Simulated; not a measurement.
Given:

```yaml
crystal:
  lattice:
    - [3.37416, 0.00000, 0.00000]
    - [1.68708, 2.92211, 0.00000]
    - [0.00000, 0.00000, 12.96618]
  atoms:
    - { symbol: Mo, position: [0.33333, 0.33333, 0.25000] }
    - { symbol: Mo, position: [0.66667, 0.66667, 0.75000] }
    - { symbol: Se, position: [0.33333, 0.33333, 0.62392] }
    - { symbol: Se, position: [0.66667, 0.66667, 0.12392] }
    - { symbol: Se, position: [0.66667, 0.66667, 0.37608] }
    - { symbol: Se, position: [0.33333, 0.33333, 0.87608] }
```

No spin polarisation.

All numbers come from r2SCAN+rVV10, PAW, 500 eV (spin-orbit coupling left out). k-mesh 11×11×3 (Γ-centred); smearing 0.05 eV (Fermi–Dirac).

Q: Predict the space group and pressure.

A: The space group comes out as P6_3/mmc (No. 194) and the pressure (mean of the normal stresses, compression positive) comes out as -2.92 GPa.

The cells carry an imposed strain or load. No phonon test of stability was made. The cell was made from MoSe2 in the 2H-MoS2 type structure (space group P6_3/mmc, No. 194; layered, stacked along the Cartesian z axis) by this change: biaxial strain +2.08 %, plane normal [001], relaxed out of plane.
